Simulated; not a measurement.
# Effect of uniaxial strain ε_zz = −1.02 % on B

Take B in a hypothetical metallic structure of the α-Ga type (space group Cmce, No. 64; a = 2.9254 Å, b = 5.3063 Å, c = 3.2489 Å), relaxed at zero pressure, as the base. Boron's stable forms at ambient pressure are built of icosahedra and are semiconductors. Axes: x, y, z lie along a, b, c of the conventional cell.

Now apply this change: uniaxial strain ε_zz = −1.02 %, all other strain components held at zero; the atoms relax in the strained cell.

Calculations: DFT with PBEsol, PAW potentials and a 420 eV plane-wave cutoff, no spin-orbit coupling. k-mesh 13×13×10 (Γ-centred); smearing 0.05 eV (Fermi–Dirac).

The volume per atom drops by 0.06 Å³ to 6.24 Å³ and the space group stays Cmce (No. 64). The shortest interatomic distance decreases by 0.002 Å to 1.755 Å and the energy goes up by 1.4 meV/atom. The pressure goes from zero to 2.7 GPa and the band gap remains zero. The stress (xx, yy, zz, yz, xz, xy; compression positive) comes out as (1.2, 0.0, 7.1, 0.0, 0.0, 0.0) GPa (rough).

For a metal this mesh is rough: anisotropic stresses are uncertain by several tenths of a GPa, and small strain energies follow. Relaxations can't break the symmetry they start with, and stability was not tested.
